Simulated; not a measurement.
Hypothetical R3m CsPbBr3, carrier doping

The reference is CsPbBr₃ (space group R3m, No. 160; a = 8.474 Å, c = 10.462 Å (hexagonal axes); a hypothetical phase, not in the database extracts checked).

Carriers are added at fixed cell with a uniform background, and the atoms relax within it, so the shifts include their displacements; the runs are not spin-polarised; the Fermi–Dirac width is that of 300 K.

Levels (PAW): PBE (420 eV, no spin-orbit coupling); PBEsol (420 eV, no spin-orbit coupling).

The base cell above is that of PBE; each level relaxes its own structures.

| case | shift of the gap caused by the change, PBE | shift of the gap caused by the change, PBEsol |
|---|---|---|
| electrons 2.0×10^21 cm⁻³ | +0.08 eV | +0.05 eV |
| electrons 3.0×10^21 cm⁻³ | +0.12 eV | +0.09 eV |
| electrons 5.0×10^21 cm⁻³ | +0.13 eV | +0.10 eV |
| holes 2.0×10^21 cm⁻³ | +0.02 eV | -0.02 eV |
| holes 3.0×10^21 cm⁻³ | +0.17 eV | +0.04 eV |
| holes 5.0×10^21 cm⁻³ | +0.51 eV | +0.47 eV |

PBE lies above PBEsol in every row, by 0.03 eV to 0.13 eV. They disagree on the order of holes 3.0×10^21 cm⁻³ and all three electron dopings: PBE puts the shift for these holes above those for electrons, PBEsol below.

Charged cell with a jellium background: band edges are those of the host's band count, energies are not comparable with the neutral cell, and many-body gap narrowing is missing. Spin-orbit coupling, missing from the scalar runs, can matter with Pb. Whether these cells are dynamically stable was not tested.
